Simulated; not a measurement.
Unnamed-code run on Al₃Sc (P4mm, 4 atoms in the cell): self-consistent single point

Computed with PBE (plane waves, PAW; the unnamed code).

This input was run:

Unnamed-code input:
```yaml
# Al3Sc
crystal:
  lattice:
    - [4.08770000, 0.00000000, 0.00000000]
    - [0.00000000, 4.08770000, 0.00000000]
    - [0.00000000, 0.00000000, 4.08770000]
  atoms:
    - { symbol: Sc, position: [0.00000000, 0.00000000, 0.01223200] }
    - { symbol: Al, position: [0.00000000, 0.50000000, 0.50000000] }
    - { symbol: Al, position: [0.50000000, 0.00000000, 0.50000000] }
    - { symbol: Al, position: [0.50000000, 0.50000000, 0.00000000] }
basis:
  ecutwfc: 420.0
kpoints:
  mp_grid:
    grid: [8, 8, 8]
hamiltonian:
  xc: pbe
  pseudopotentials:
    kind: paw
scf:
  occupations:
    method: fermi_dirac
    width: 0.1
output:
  forces: true
  eigenvalues: true
  stress: true
```

Log, with long lists cut:

```
WARN dft: RAYON_NUM_THREADS=1 ignored (pool sized by the plan → 1); use --threads N
Pseudopotentials: kind: paw
Pseudopotential: Sc, paw, valence charge 11
Pseudopotential: Al, paw, valence charge 3
Crystal: 4 atoms, lattice volume = 68.303 Å³
Basis set: ecut = 420 eV, 1357 PW (Γ), exchange–correlation on 60×60×60 points (8 copies of the dense FFT grid, shifted against one another)
Bands: 14, of which v1, the nominal top of the filled ones, is band 10 counted from 1 (9 counted from 0)
Symmetry: 8 space group operations
Space group: P4mm (ITA 99), of the structure as read, at distance tolerance 4.1e-5 Å
k-points: 75 of 512 (time reversal used)
Initial density: superposition of atomic densities (neutral atoms: chi_scale 0, normalization atom), corrected by the library's trained network
Initial wavefunctions: pseudopotential atomic-orbital guess
Eigensolver: davidson
Functional: x = pbe(κ = 0.804, μ = 0.2195149727645171), c = pbe(β = 0.06672455060314922)
SCF iter   1: F=—  HF=-3750.144440 eV  |F-HF|=—  |Δ(HF+E_count)|=         —  Δρ=2.65e-3  dr2=1.43e-2  ethr=1.77e-3  ⟨swp⟩=5.3  Hψ=6092  notcnv=0
all-band conjugate gradients solve this SCF's bands
preconditioner: auto → Kerker (q_TF=auto, 2.223 Å⁻¹)
SCF iter   2: F=—  HF=-3750.141739 eV  |F-HF|=—  |Δ(HF+E_count)|=   2.70e-3  Δρ=1.38e-3  dr2=3.08e-3  ethr=7.15e-5  ⟨swp⟩=1.0  Hψ=1650  notcnv=0
SCF iter   3: F=—  HF=-3750.140986 eV  |F-HF|=—  |Δ(HF+E_count)|=   7.53e-4  Δρ=5.20e-4  dr2=4.78e-4  ethr=1.54e-5  ⟨swp⟩=2.1  Hψ=1478  notcnv=0
SCF iter   4: F=—  HF=-3750.140857 eV  |F-HF|=—  |Δ(HF+E_count)|=   1.29e-4  Δρ=9.60e-5  dr2=6.89e-6  ethr=2.39e-6  ⟨swp⟩=2.0  Hψ=1463  notcnv=0
SCF iter   5: F=—  HF=-3750.140906 eV  |F-HF|=—  |Δ(HF+E_count)|=   4.88e-5  Δρ=1.87e-5  dr2=1.54e-7  ethr=3.45e-8  ⟨swp⟩=2.1  Hψ=1435  notcnv=0
SCF iter   6: F=-3750.140906 eV  HF=-3750.140906 eV  |F-HF|=7.57e-10  |Δ(HF+E_count)|=   4.31e-8  Δρ=3.03e-6  dr2=4.06e-9  ethr=5.00e-10  ⟨swp⟩=4.7  Hψ=4153  notcnv=0
SCF 1 converged in 6 iterations: F = -3750.140906 eV  dr2 = 4.06e-9
SCF converged after 6 iterations
Free energy (F): -3750.140906 eV
Harris-Foulkes:  -3750.140906 eV  (|F-HF|=7.57e-10)
Internal energy: -3750.096783 eV  (E = F + TS)
E sigma→0 (E₀):  -3750.118844 eV
Entropy (-TS):   -0.044124 eV (-11.031 meV/atom)
Fermi energy:    9.268237 eV
--- Per-component energies (eV) ---
  E_band       = -125.006071
  E_kinetic    = 333.361851
  E_local      = -1006.557978  (includes V_loc(G=0)·N_el)
  E_nonlocal   = 114.896342
  E_hartree    = 390.019280
  E_xc         = -225.187178
  E_vxc        = -218.287624  (∫ρ·V_xc dr)
  E_paw        = -2358.560703  (= ΣΔE_a)
  E_vpaw       = -128.458311  (= ΣTr[D̂ρ^β])
  E_aug_tail   = 0.000003  (compensation charges beyond the density's cutoff)
  E_ewald      = -998.068398
  E_smearing   = -0.044124  (= −TS)
  E_closure    = 0.000000  (closes the sum)
  Σ components = -3750.140906   (vs F -3750.140906, Δ=0.00e0)
--- Forces (eV/Å), atoms counted from 1 ---
  atom   1  Sc    -0.00000000     0.00000000    -0.48495863
  atom   2  Al     0.00000000     0.00000000     0.21850044
  atom   3  Al     0.00000000     0.00000000     0.21850044
  atom   4  Al     0.00000000     0.00000000     0.04795761
  max |Σ_I F_I| component: 1.44e-7 eV/Å
--- Stress (GPa, compression-positive) ---
        1.313393       0.000000      -0.000000
        0.000000       1.313393       0.000000
       -0.000000       0.000000       1.326551
  P = ⅓ Tr σ = 1.3178 GPa (13.178 kbar)
  The stress holds the Pulay correction. Without it, at fixed plane waves, as pw.x and ABINIT print it: P = 1.2586 GPa
--- Band table (eV; the first three rows and the last of 75) ---
  k-point 0: bands = ["-39.7250", "-18.4276", "-18.4276", "-18.4275", "-0.7722", "6.6273", "6.6278", "7.4352", "7.4352", "7.4407", "10.5050", "10.5505", "10.5505", "10.5510"]
  k-point 1: bands = ["-39.7248", "-18.4323", "-18.4272", "-18.4272", "-0.6286", "5.5709", "6.7406", "7.4532", "7.4532", "8.1302", "10.4688", "10.4688", "10.5958", "11.0766"]
  k-point 2: bands = ["-39.7244", "-18.4437", "-18.4263", "-18.4263", "-0.2052", "4.1200", "7.0614", "7.4927", "7.4927", "8.9288", "10.3265", "10.3265", "10.7098", "11.6738"]
  k-point 74: bands = ["-39.7214", "-18.4510", "-18.4510", "-18.4510", "4.4503", "4.4536", "4.4536", "4.7830", "6.2918", "6.2918", "6.2936", "10.2068", "11.8630", "11.8677"]
```

The run converged in 6 iterations.

The starting cell has typed, rounded lattice constants, without a prior relaxation at this level. Its lattice was rescaled by up to half a per cent. One atom was moved a little off its site on purpose. The unnamed code's pressure includes its estimate of the finite-basis (Pulay) stress.
